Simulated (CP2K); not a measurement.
```yaml
crystal:
  lattice:
    - [3.80194, 0.00000, 0.00000]
    - [1.90097, 3.29257, 0.00000]
    - [1.90097, 1.09752, 3.10427]
  atoms:
    - { symbol: K, position: [0.00930, 0.00930, 0.99070] }
    - { symbol: F, position: [0.50000, 0.50000, 0.50000] }
```

Computed with PBE, GAPW, pob-DZVP-rev2 basis, all electrons, non-relativistic (CP2K).

The set-up and first iterations of a CP2K log for KF (I4mm, 2 atoms in the cell):

```
 GLOBAL| Method name                                                        CP2K
 GLOBAL| Project name                                                       calc
 GLOBAL| Run type                                                   ENERGY_FORCE

 TOTAL NUMBERS AND MAXIMUM NUMBERS

  Total number of            - Atomic kinds:                                   2
                             - Atoms:                                          2
                             - Shell sets:                                    15
                             - Shells:                                        15
                             - Primitive Cartesian functions:                 36
                             - Cartesian basis functions:                     35
                             - Spherical basis functions:                     33

  Maximum angular momentum of the orbital basis functions:                     2

   [... lines left out ...]
                        eps_scf:                                        1.00E-06
                        eps_diis:                                       1.00E-01
                        eps_eigval:                                     1.00E-05
                        level_shift [a.u.]:                             0.000000
                        added MOs                                         6    0
                        Mixing method:                            BROYDEN_MIXING
                                                charge density mixing in g-space
                        Smear method:                                FERMI_DIRAC
                        Electronic temperature [K]:                        580.2
                        Electronic temperature [a.u.]:                  1.84E-03
                        Accuracy threshold:                             1.00E-10
                        No outer SCF

 Extrapolation method: initial_guess

 Number of electrons:                                                         28
 Number of occupied orbitals:                                                 14
 Number of molecular orbitals:                                                20

 Number of orbital functions:                                                 33
 Number of independent orbital functions:                                     33
 SCF WAVEFUNCTION OPTIMIZATION

  Step     Update method      Time    Convergence         Total energy    Change
     1 NoMix/Diag. 0.20E+00      -     4.50713223      -699.1254201355 -6.99E+02
     2 Broy./Diag. 0.20E+00      -     0.18606455      -698.7473780848  3.78E-01
     3 Broy./Diag. 0.20E+00      -     0.17627950      -699.4501098996 -7.03E-01
     4 Broy./Diag. 0.20E+00      -     0.30628858      -698.9560174498  4.94E-01
     5 Broy./Diag. 0.20E+00      -     0.30631634      -699.9301784475 -9.74E-01
     6 Broy./Diag. 0.20E+00      -     0.34789796      -698.9131132960  1.02E+00
```

Will this run converge, and how will it end?

The run ended unconverged after 100 iterations. It gives no final result for the task that was set. The log goes on:

```
   [... 90 lines left out ...]
    97 Broy./Diag. 0.20E+00      -     0.17182694      -699.6838890672 -6.59E-01
    98 Broy./Diag. 0.20E+00      -     0.17018381      -699.0284412025  6.55E-01
    99 Broy./Diag. 0.20E+00      -     0.16957826      -699.6796033613 -6.51E-01
   100 Broy./Diag. 0.20E+00      -     0.16798316      -699.0322521777  6.47E-01
  Leaving inner SCF loop after reaching   100 steps.

  Overlap energy of the core charge distribution:               0.00000000000000
  Self energy of the core charge distribution:               -359.15393926072323
  Core Hamiltonian energy:                                   -358.76935004599284
  Hartree energy:                                              58.02697296705025
  Exchange-correlation energy:                                 -9.08846818234634

  GAPW| Exc from hard and soft atomic rho1:                   -34.79389909825989
  GAPW| local Eh = 1 center integrals:                          4.74643144253560
  Electronic entropic energy:                                  -0.00000000000001
  Fermi energy:                                                 0.21103257568442

  Total energy:                                              -699.03225217773638
  Total energy (extrapolated to T->0):                       -699.03225217773638

   [... lines left out ...]
 * /| |                                                                        *
 * / \                                                            qs_scf.F:702 *
 *******************************************************************************

 ===== Routine Calling Stack =====

            4 scf_env_do_scf
            3 qs_energies
            2 qs_forces
            1 CP2K
Abort(1) on node 0 (rank 0 in comm 0): application called MPI_Abort(MPI_COMM_WORLD, 1) - process 0
```

The starting cell has typed, rounded lattice constants, without a prior relaxation at this level. Its lattice was rescaled by up to half a per cent. One atom was moved a little off its site on purpose. Values carry the incompleteness of an atom-centred basis.

The run was DFT PBE, GAPW, pob-DZVP-rev2 basis, all electrons, non-relativistic. Main settings of its input:

CUTOFF: 400 Ry
REL_CUTOFF: 60 Ry
SMEAR/METHOD: FERMI_DIRAC
ELECTRONIC_TEMPERATURE: 580.23 K
KPOINTS/SCHEME: MONKHORST-PACK 3 3 3
XC_FUNCTIONAL: PBE
K/BASIS_SET: pob-DZVP-rev2
K/POTENTIAL: ALL
F/BASIS_SET: pob-DZVP-rev2
F/POTENTIAL: ALL
METHOD: GAPW
EPS_DEFAULT: 1e-11
